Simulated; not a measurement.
Start from SnTe in the rock salt structure (space group Fm-3m, No. 225).

SnTe is taken in the cubic space group Fm-3m (No. 225), the rock salt structure, Pearson symbol cF8. Lattice parameters: a = b = c = 6.409 Å, α = β = γ = 90.00°. Te on 4a is surrounded by 6 Sn at 3.205 Å (octahedral). Sn on 4b sees 6 Te at 3.205 Å (octahedral). (Neighbours: up to the widest gap in distance over summed covalent radii, below 1.35, at either atom; cation-cation and far metal-metal contacts left out.)
(The calculation used a cell of 2 atoms; values per cell refer to that cell.)

Computed with Kohn–Sham DFT with the PBE functional, run with PAW and 420 eV plane waves, no SOC.

For the base:

| Property | Value |
|---|---|
| Lattice parameter a | 6.409 Å |
| Band gap | 0.05 eV |

The change: Cd takes the place of Sn on all its sites, then cell and atoms are relaxed.

Tabulated Pauling electronegativity and covalent radius: Sn 1.96, 1.39 Å; Cd 1.69, 1.44 Å.

Predict the new lattice parameter a.

The lattice parameter a decreases by 0.284 Å, from 6.409 Å to 6.125 Å.

How does this affect the band gap?

The band gap becomes zero (base: 0.05 eV).

With Te present, leaving out spin-orbit coupling can change the band edges. No phonon test of stability was made. The final runs are not spin-polarised. This is not the structure that CdTe has at room temperature and ambient pressure. A zero or small gap of SnTe can be the functional's error rather than a property of the material.
